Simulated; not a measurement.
The parent structure is GeSe in the rock salt structure (space group Fm-3m, No. 225; a cell from a computed database, its experimental status unchecked).

```xyz
2
Lattice="0.0000 2.7805 2.7805 2.7805 0.0000 2.7805 2.7805 2.7805 0.0000" Properties=species:S:1:pos:R:3 pbc="T T T"
Ge     0.0000     0.0000     0.0000
Se     2.7805     2.7805     2.7805
```

Calculations: PBEsol (plane waves to 420 eV, PAW, no spin-orbit coupling).

Before the change:

The gap character is indirect, L → k = (0, 0.042, -0.458) in the run's primitive reciprocal basis and the gap between the host's bands is 0.15 eV.

It is then changed as follows: 0.0860 electrons added to each cell, a density of 2.0×10^21 cm⁻³, with a uniform compensating background at fixed cell and a 300 K Fermi–Dirac width.

Task: What does the calculation give for the Fermi level from band edge after the change?

Result: The Fermi level relative to the doped band's edge (positive inside the band; to 0.05 eV) is +0.40 eV.

Task: Estimate the effect on the gap character.

Result: The gap character remains indirect, L → k = (0, 0.042, -0.458) in the run's primitive reciprocal basis.

Task: Predict the new gap between the host's bands.

Result: The gap between the host's bands remains 0.15 eV.

Carriers are added with a uniform compensating background; total energy and stress of such cells depend on the potential's zero and are not compared; many-body gap narrowing is missing at this level. Whether these cells are dynamically stable was not tested. The zero or small gap of GeSe can change with the level of theory.

The program is a first-principles code.
